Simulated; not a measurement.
**Defect calculation: Sn on the Ga site (Sn_Ga) in zinc-blende GaSb**

These are PBE, PAW (plane waves to 420 eV) values and carry that method's errors. Cell and caveats: 64-site cell; 2×2×2 shifted k-points; start: the Ga site; no spin–orbit coupling; the functional closes the host's gap; not converged in cell size.

Neighbours after relaxation, in Å: of the Sn atom: Sb 2.85, Sb 2.85, Sb 2.85, Sb 2.85.

```csv
charge,moment (μB),largest move off a lattice site (Å)
0†,quenched,0.16
```

† Not settled in this cell, so no level is given: charge 0: a level filled in part.

Starting moments that weren't kept: charge 0 began with 1 μB and ended with 0.0.

Only this one start was run, in the neutral charge state, so lower-lying states aren't ruled out.
